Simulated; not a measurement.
Consider the energy of the reaction as written. Reaction: 1/2 cell B → cell A. The sign is products less reactants.

Cell A: a slab of HfO2 (P4₂/nmc) cut along (101), 18 atoms, rectangular cell of 6.38 × 3.60 Å (23.0 Å²), symmetry P2₁/m within 0.02 Å, 7.6 Å thick under 16 Å of vacuum, in-plane vectors held at the crystal's; planes from bottom to top: (O2 | Hf2 | O2) × 3; all atoms within 0.5 Å of the crystal's sites, in a cell too small to show a reconstruction; spin state with PBE: run without spin, k-point mesh 4×6×1.
```
CELL_PARAMETERS angstrom
      6.38001     0.00000     0.00000
      0.00000     3.60443     0.00000
      0.00000     0.00000    23.74922
ATOMIC_POSITIONS crystal
  O  0.49767 0.50000 0.34075
  O  0.93335 0.00000 0.34807
  Hf 0.79471 0.50000 0.37443
  Hf 0.31845 0.00000 0.38081
  O  0.82959 0.50000 0.46292
  O  0.16924 0.50000 0.40242
  O  0.60579 0.00000 0.41612
  O  0.26812 0.00000 0.47298
  Hf 0.12550 0.50000 0.49648
  Hf 0.64279 0.00000 0.50352
  O  0.16250 0.50000 0.58388
  O  0.50018 0.50000 0.52702
  O  0.93870 0.00000 0.53708
  O  0.59905 0.00000 0.59758
  Hf 0.44984 0.50000 0.61919
  Hf 0.97358 0.00000 0.62557
  O  0.83494 0.50000 0.65193
  O  0.27062 0.00000 0.65925
```

Cell B: a slab of HfO2 (P2₁/c) cut along (1 1 -1), 36 atoms, oblique cell of 6.78 × 7.47 Å (44.6 Å²), symmetry P-1 within 0.02 Å, 8.9 Å thick under 16 Å of vacuum, in-plane vectors held at the crystal's; planes from bottom to top: O | Hf4O4 | O3 | Hf4O8 | O3 | Hf4O4 | O; all atoms within 0.5 Å of the crystal's sites, in a cell too small to show a reconstruction; spin state with PBE: run without spin, k-point mesh 4×4×1.
```xyz
36
Lattice="6.7833 0.0000 0.0000 -3.5397 6.5788 0.0000 0.0000 0.0000 24.8502" Properties=species:S:1:pos:R:3 pbc="T T T"
Hf    -0.0950     5.7384     8.9140
Hf     1.5703     2.0801     9.1724
O      1.4077     0.1289     8.4596
O     -0.0901     3.4857     8.5536
O      1.6544     5.8482     7.9941
O      3.5781     1.2837     8.9608
Hf     3.0259     5.7470     9.4216
Hf    -0.1616     1.6040    12.0641
Hf    -1.9505     4.6246    12.3085
Hf     4.9009     2.8001     9.4575
O      4.6223     2.5221    11.5302
O     -1.7305     4.7877    10.1683
O      3.2978     6.0019    11.7628
O     -0.4119     1.3443     9.9633
O      1.1096     5.5929    10.5037
O      1.7927     1.8523    11.1601
O      0.0160     3.6504    12.2593
O      2.9650     3.6789     9.1127
Hf     3.0958     1.6472    12.7860
Hf     3.1518     4.0828    15.4286
Hf     4.8165     0.4510    15.3927
Hf     1.3449     5.2053    12.5417
O      1.1250     5.0422    14.6819
O      5.0951     0.7290    13.3200
O      3.3461     1.9068    14.8869
O      2.8799     3.8280    13.0874
O      1.1415     1.3988    13.6901
O     -1.7151     4.2369    14.3465
O      3.2128     6.1510    15.7375
O     -0.6215     6.1794    12.5909
Hf    -0.5106     4.0914    15.9361
Hf     1.3639     1.1710    15.6778
O      1.5265     3.1222    16.3906
O     -0.5154     6.3442    16.2966
O      4.5233     3.9817    16.8560
O     -0.6439     1.9674    15.8894
```

All numbers come from an electronic-structure code, plane waves with PAW, the program's default PAW set, cutoff 420 eV, 500 eV for r2SCAN. The structures are at rest with PBE, within the held lattices; other levels are single points on them. HSE06 runs on coarser k-point meshes, mended by the PBE difference between the two meshes. Neutral cells; Fermi-Dirac smearing of at most 0.05 eV in the solids, energies taken to zero width. The lattices are those relaxed with PBE, so at other levels the solids can be strained, which adds to the spread. Larger cells are relaxed from a start prepared with the learned potential CHGNet, on a coarser mesh till forces fall under 0.03 eV/Å, which some starts already meet. A dispersion term (D3(BJ), or D4 for r2SCAN) was computed beside these levels and is taken off wherever the name lacks it. Static lattices, no vibrational contributions. No structure search was made; lower ones may exist. The runs are scalar-relativistic, without spin-orbit coupling. No correction for cell size. The cells' k-point meshes differ in density, so the last digit is unsettled.

Problem. Give the value at the level HSE06.

Solution. 1.29 eV, for 1/2 cell B → cell A.

Problem. List the value at the remaining levels and say how far they part.

Solution. 
```json
[
 {"Method": "PBE", "value (eV)": "1.30", "less HSE06": "0.01"},
 {"Method": "r2SCAN", "value (eV)": "1.26", "less HSE06": "-0.03"}
]
```

The levels shown span only 0.04 eV, too little to tell them apart.
